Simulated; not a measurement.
wurtzite MgTe, (10-10) cell, strained to CdSe (MgTe held in this type, which need not be the stable form; held in plane at the lattice of CdSe): strain -4.89 and -4.60 % in plane, +4.94 % along the normal after relaxing.

```xyz
8
Lattice="4.3832 0.0000 0.0000 0.0000 7.1544 0.0000 0.0000 0.0000 8.3757" Properties=species:S:1:pos:R:3 pbc="T T T"
Mg     0.0000    -0.0393     0.0207
Te     0.0000     2.7293    -0.1238
Mg     2.1916     3.5380     1.3753
Te     2.1916     6.3066     1.5198
Mg     2.1916    -0.0393     4.2085
Te     2.1916     2.7293     4.0640
Mg     0.0000     3.5380     5.5632
Te     0.0000     6.3066     5.7077
```

Methods: PBE (plane waves to 420 eV, PAW); HSE06 (plane waves to 420 eV, PAW); HSE06 with spin-orbit coupling (plane waves to 420 eV, PAW). Geometries and values that name no level are of the first. Values not marked SOC have no spin–orbit coupling. Its k-point mesh 7×5×4, Fermi–Dirac width 0.01 eV. HSE06 ran on meshes of its own (5×3×3, 4×3×2); its edges and gaps are taken over the mesh and over extra points off it, mostly where PBE has its edges.

All levels ran on one geometry.

```tsv
level	mesh	gap (eV)	valence edge over the mean potential (eV)	conduction edge (eV)
PBE	7×5×4	2.34	0.03	2.37
HSE06	5×3×3	3.19	-0.50	2.69
HSE06+SOC	4×3×2	2.92	-0.22	2.70
```
